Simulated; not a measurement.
Wurtzite ZnO under load (space group P6_3mc, kept at a pressure where rocksalt is the stable phase), the program with PBE with spin-orbit coupling, rigid bands. Condition of this run: hydrostatic pressure of 13.2 GPa (compression positive) (the target of the relaxation). Band gap 0.89 eV, N_c = 1.83e18 cm⁻³ and N_v = 6.45e19 cm⁻³ at 300 K, conductivity masses along x (a = (3.15, 0.00, 0.00) Å; b = (-1.57, 2.73, 0.00) Å; c = (0.00, 0.00, 5.08) Å) of 0.186 mₑ (electrons) and 1.72 mₑ (holes). Take k_BT = 0.02585 eV.

Q: What built-in voltage has an abrupt junction with N_A = 1e16 and N_D = 1e17 cm⁻³, all dopants ionised?

A: V_bi = E_g/e − (k_BT/e) ln(N_c N_v/(N_A N_D)) = 0.89 − 0.02585 × 11.68 = 0.59 V, for the computed gap.

Q: Find the intrinsic carrier density and the intrinsic Fermi level.

A: n_i = √(N_c N_v) exp(−E_g/2k_BT) = 1.09e19 × exp(−17.21) = 3.6e11 cm⁻³. The level lies (k_BT/2) ln(N_v/N_c) = 46 meV from mid-gap (positive towards the conduction band). Each 0.1 eV added to the gap lowers n_i by a factor of 6.9.

Q: What thermal injection velocity √(2k_BT/πm) limits a ballistic channel along the direction named?

A: 1.25e7 cm/s for electrons and 4.10e6 cm/s for holes, a ratio of √(m_h/m_e) = 3.04, for dilute carriers.

Rigid bands with the computed gap, which PBE makes far too small in ZnO, so that the real V_bi is much higher and the real n_i much lower; masses take one relaxation time for all states. Geometry: cell and atoms relaxed with PBEsol.
